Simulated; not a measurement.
Start of a relaxation of a bare Co wire along [11-20], 9 atoms a period:

```
CELL_PARAMETERS angstrom
     16.50000     0.00000     0.00000
      0.00000    15.50000     0.00000
      0.00000     0.00000     2.49000
ATOMIC_POSITIONS crystal
  Co 0.34753 0.37000 0.00000
  Co 0.34753 0.63000 0.00000
  Co 0.39109 0.50000 0.50000
  Co 0.47822 0.37000 0.50000
  Co 0.47822 0.63000 0.50000
  Co 0.52178 0.50000 0.00000
  Co 0.60891 0.37000 0.00000
  Co 0.60891 0.63000 0.00000
  Co 0.65247 0.50000 0.50000
```
Starting moments (μB, in the order of the record's atoms Co Co Co Co Co Co Co Co Co): 2.1 2.1 2.1 2.1 2.1 2.1 2.1 2.1 2.1.

All values below come from PBE (plane waves to 420 eV, PAW). Mesh 1×1×26. Collinear spin, started with parallel moments. Isolated but for its images some 11 Å away. An idealised model, cut from the bulk lattice. No Hubbard term is applied. Fermi–Dirac width 0.05 eV. Atoms and the period are free.

**Question.** What does it relax into, and how much energy is released?

**Answer.** The free energy falls by 0.379 eV a period.

```
CELL_PARAMETERS angstrom
     16.50000     0.00000     0.00000
      0.00000    15.50000     0.00000
      0.00000     0.00000     2.42708
ATOMIC_POSITIONS crystal
  Co 0.35575 0.37236 0.00000
  Co 0.35575 0.62764 0.00000
  Co 0.38727 0.50000 0.50000
  Co 0.47878 0.36965 0.50000
  Co 0.47878 0.63035 0.50000
  Co 0.51983 0.50000 0.00000
  Co 0.60534 0.37439 0.00000
  Co 0.60534 0.62561 0.00000
  Co 0.64783 0.50000 0.50000
```
